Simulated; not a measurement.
# Carrier doping in MgO

Base system: MgO in the rock salt structure (space group Fm-3m, No. 225; a = 4.2544 Å).

Carriers are added at fixed cell with a uniform background; the Fermi–Dirac width is that of 300 K. All runs are without spin polarisation.

Levels (PAW, earlier PAW set): PBE (420 eV, no spin-orbit coupling); PBEsol (420 eV, spin-orbit coupling left out).

The base cell above is that of PBE; each level relaxes its own structures.

| case | gap between the host's bands, PBE | gap between the host's bands, PBEsol |
|---|---|---|
| electrons 1.0×10^21 cm⁻³ | 4.44 eV | 4.60 eV |
| electrons 7.0×10^21 cm⁻³ | 4.30 eV | 4.49 eV |
| electrons 1.0×10^22 cm⁻³ | 4.24 eV | (withheld) |
| electrons 2.0×10^22 cm⁻³ | 4.05 eV | (withheld) |
| holes 1.0×10^21 cm⁻³ | 4.50 eV | (withheld) |
| holes 7.0×10^21 cm⁻³ | 4.71 eV | 4.86 eV |
| holes 1.0×10^22 cm⁻³ | 4.82 eV | 4.96 eV |
| holes 2.0×10^22 cm⁻³ | 5.19 eV | (withheld) |

**Question.** Complete the table.

**Answer.** 
- electrons 1.0×10^22 cm⁻³, gap between the host's bands, PBEsol: 4.43 eV
- electrons 2.0×10^22 cm⁻³, gap between the host's bands, PBEsol: 4.28 eV
- holes 1.0×10^21 cm⁻³, gap between the host's bands, PBEsol: 4.65 eV
- holes 2.0×10^22 cm⁻³, gap between the host's bands, PBEsol: 5.31 eV

PBE lies below PBEsol in every row, by about 0.1 to 0.2 eV. They put the cases in the same order.

Carriers are added with a uniform compensating background; total energy and stress of such cells depend on the potential's zero and are not compared; many-body gap narrowing is missing at this level. Stability against distortions was not tested, nor was magnetism, which holes in the O 2p bands can cause.
